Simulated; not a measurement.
## SnTe (model structure, started from the WC type, P-6m2, No. 187, 2 atoms in the cell)

Level of theory: PBE-D3(BJ) (plane waves, PAW). The run warned that a distance in the relaxed structure lies near a switch of the dispersion term, which can move the cell.

Run with plane-wave cutoff 500 eV, 12×12×10 k mesh (along the axes of the cell as run), Fermi–Dirac smearing 0.05 eV, scalar-relativistic PAW data made under PBE.

Cell (relaxed at this level):

Space group P-6m2 (No. 187); a = b = 4.154 Å, c = 4.156 Å, α = β = 90.00°, γ = 120.00°

| atom | site | symmetry | x | y | z |
|---|---|---|---|---|---|
| Sn | 1a | -6m2 | 0.0000 | 0.0000 | 0.0000 |
| Te | 1f | -6m2 | 0.6667 | 0.3333 | 0.5000 |

```
Property         Result
--------  -------------
band gap  zero (no gap)
```

Note: the relaxation could raise the start's symmetry but not lower it, so the cell can be a saddle point.

Spin–orbit coupling is not included.

Computing time: roughly 70 core-seconds.

A model structure was made by putting elements into a prototype or built by hand; it is no filed structure, need not be a known phase, and can be a saddle point held by its symmetry.

The program is a quantum-chemistry and plane-wave code.
